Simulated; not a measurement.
Base system: an 8-atom supercell of AlN in the wurtzite structure (space group P6_3mc, No. 186; a = 3.1298 Å, c = 5.0173 Å) at its relaxed geometry.

All numbers come from PBE (plane waves to 420 eV, PAW, scalar-relativistic without spin-orbit coupling), earlier PAW set.

Base values:

The pressure comes out as 0.0 GPa.

Modification: one H atom is added in an open site, starting 2.00 Å from the nearest host atom, atoms relaxed at fixed cell, starting from a slightly rattled geometry.

**Question.** What does the calculation give for the pressure, largest displacement of a host atom from its site in the perfect cell and final site of the added atom after the change?

**Answer.** The pressure goes from zero to 5.3 GPa; the largest displacement of a host atom from its site in the perfect cell comes out as 0.05 Å; the final site of the added atom comes out as 3 Al at 1.96 Å (trigonal pyramidal).

The magnetic state is the one reached from the starting moments; the real material's order can differ, and small cells can't hold many antiferromagnetic ones. In so small a cell the defect repeats every few ångströms: this is an ordered compound, not a dilute defect. A case with no gap was solved on a k-mesh chosen for an insulator, which is coarse for it. The defect cell is spin-polarised and ends with 1.0 μB.

The program is an electronic-structure code.
